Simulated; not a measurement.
Evanescent states of BaO (Fm-3m, rock salt, 2 atoms a cell, 21.7 Å³ an atom) along the normal of (110)

Method: r2SCAN (plane waves, PAW).

The gap is the functional's own. No spin-orbit coupling. Mid-gap values are interpolated on the energy grid.

Energies count from the valence-band top; κ is the least over a 8×6 mesh across the current.

| E (eV) | κ (1/Å) | where |
|---|---|---|
| 0.07 | 0.114 | off Γ |
| 0.20 | 0.194 | off Γ |
| 0.33 | 0.247 | off Γ |
| 0.46 | 0.283 | Γ |
| 0.58 | ___ | Γ |
| 0.71 | ___ | Γ |
| 0.84 | ___ | Γ |
| 0.97 | ___ | Γ |
| 1.10 | ___ | Γ |
| 1.24 | ___ | Γ |
| 1.36 | ___ | Γ |
| 1.50 | ___ | Γ |
| 1.62 | ___ | Γ |
| 1.75 | ___ | Γ |
| 1.89 | ___ | Γ |
| 2.02 | 0.204 | Γ |
| 2.15 | 0.172 | Γ |
| 2.27 | 0.129 | Γ |
| 2.40 | 0.060 | Γ |

Question: What belongs in the gaps?

Answer: 
- 0.58, κ (1/Å): 0.299
- 0.71, κ (1/Å): 0.310
- 0.84, κ (1/Å): 0.318
- 0.97, κ (1/Å): 0.322
- 1.10, κ (1/Å): 0.320
- 1.24, κ (1/Å): 0.314
- 1.36, κ (1/Å): 0.304
- 1.50, κ (1/Å): 0.291
- 1.62, κ (1/Å): 0.274
- 1.75, κ (1/Å): 0.254
- 1.89, κ (1/Å): 0.232
